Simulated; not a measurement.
Several settings converged on a (001) slab of ZrC (cut from a parent of space group no. 225; 8 atoms in the cell)

```yaml
crystal:
  lattice:
    - [3.33337, 0.00000, 0.00000]
    - [-3.33337, 3.33337, 0.00000]
    - [0.00000, 0.00000, 21.07120]
  atoms:
    - { symbol: C, position: [0.00000, 0.50000, 0.44407] }
    - { symbol: C, position: [0.00000, 0.00000, 0.33221] }
    - { symbol: C, position: [0.00000, 0.50000, 0.66779] }
    - { symbol: C, position: [0.00000, 0.00000, 0.55593] }
    - { symbol: Zr, position: [0.00000, 0.00000, 0.44407] }
    - { symbol: Zr, position: [0.00000, 0.50000, 0.33221] }
    - { symbol: Zr, position: [0.00000, 0.00000, 0.66779] }
    - { symbol: Zr, position: [0.00000, 0.50000, 0.55593] }
```

Base method: PBE, PAW files (plane waves).

Base settings: basis.ecutwfc = 420 eV; kpoints.mp_grid.grid = 13 13 1; hamiltonian.xc = pbe; hamiltonian.pseudopotentials = {kind: paw} (the program's default PAW files); scf.occupations.method = fermi_dirac; scf.occupations.width = 0.1 eV.

The count of work is k-points × plane waves × bands × iterations; it is no time. Core times come from one kind of shared machine, to one figure; runs under 30 s give none.

**The plane-wave cutoff**

The mesh stays at the base's, so the ladder's end is converged at best in this setting alone.

Only quantities that move along the ladder and can be compared are tabulated.

```csv
basis.ecutwfc,free energy less the last step's (meV/atom),largest difference of a force vector from the last step's (eV/Å),count of work / last,core time / last (rough)
210 eV,833.98,0.172,0.13,–
250 eV,255.60,0.079,0.16,–
295 eV,59.21,0.022,0.23,–
355 eV,9.14,0.003,0.30,–
420 eV,0.93,0.001,0.38,–
505 eV,0.24,0.000,0.51,0.5
630 eV,0.07,0.000,0.71,0.7
840 eV,0.00,0.000,1.0,1
```

Coarsest basis.ecutwfc that holds the forces within 0.005 eV/Å of the last step, with all finer ones: 355 eV, at 0.30 of the last step's count of work; the step before is off by 0.022 eV/Å.

Coarsest basis.ecutwfc that holds the free energy within 5 meV/atom of the last step, with all finer ones: 420 eV, at 0.38 of the last step's count of work; the step before is off by 9.1 meV/atom.

**The depth of the relaxed slab**

On a (001) slab of ZrC (cut from a parent of space group no. 225; 4 atoms in the cell), and deeper slabs.

In this ladder: relax = atoms; relax.f_tol = 0.02 eV/Å.

Surface energy = (E_slab − N e_bulk)/2A, with e_bulk from the bulk crystal on its finest mesh (413 k-points); errors per atom of slab and bulk, whose meshes differ, grow with N.

The mesh stays at the base's, so the ladder's end is converged at best in this setting alone.

Only quantities that move along the ladder and can be compared are tabulated.

```csv
atoms,surface energy (J/m²),relaxation steps,core time / last (rough)
4,1.658,5,0.06
12,1.592,5,0.3
16,1.590,5,0.5
20,1.592,8,1
```

Smallest size that holds the surface energy within 0.05 J/m² of the last step, with all finer ones: 12, at about 0.3 of the last step's time; the step before is off by 0.066 J/m².

On the base run: the starting cell has typed, rounded lattice constants, without a prior relaxation at this level. The slab is cut from that crystal, and its faces are unrelaxed. Its lattice was rescaled by up to half a per cent. Spin polarisation is off, though cut faces can carry moments; the slab shows no gap. In the base run, forces exceed 1 eV/Å.

Keys are those of the program.
